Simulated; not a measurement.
# CdO: thickness series

Base system: CdO in the rock salt structure (space group Fm-3m, No. 225; a = 4.708 Å). Axes: x, y, z lie along the cube axes.

Free-standing slabs (2 atom(s) a layer) normal to the z axis with 15 Å of vacuum; in-plane cell held at bulk.

Method: r2SCAN/PAW, without spin-orbit coupling, earlier PAW set.

Notes on the quantities. band gap: uncertain: the Fermi level lies in a band; the base alone; excess energy per area of both faces: slab less bulk energy over the cell's area: twice a surface energy; uncertain by up to 0.2 J/m²; layer's space group: with vacuum.

```json
[
 {"case": "base", "band gap": "0.08 eV", "excess energy per area of both faces": "–", "layer's space group": "–"},
 {"case": "1 layer", "band gap": "0.25 eV", "excess energy per area of both faces": "–", "layer's space group": "P4/mmm (No. 123)"},
 {"case": "2 layers", "band gap": "0.42 eV", "excess energy per area of both faces": "1.53 J/m²", "layer's space group": "P4/nmm (No. 129)"},
 {"case": "3 layers", "band gap": "0.31 eV", "excess energy per area of both faces": "1.5 J/m²", "layer's space group": "P4/mmm (No. 123)"},
 {"case": "4 layers", "band gap": "0.29 eV", "excess energy per area of both faces": "1.5 J/m²", "layer's space group": "P4/nmm (No. 129)"},
 {"case": "5 layers", "band gap": "0.24 eV", "excess energy per area of both faces": "1.5 J/m²", "layer's space group": "P4/mmm (No. 123)"},
 {"case": "6 layers", "band gap": "0.23 eV", "excess energy per area of both faces": "1.5 J/m²", "layer's space group": "P4/nmm (No. 129)"},
 {"case": "7 layers", "band gap": "0.20 eV", "excess energy per area of both faces": "1.5 J/m²", "layer's space group": "P4/mmm (No. 123)"}
]
```

Slab and bulk use different k-meshes, which limits the precision of the excess energy. Stability against distortions was not tested. A zero or small gap of CdO can be the functional's error rather than a property of the material.
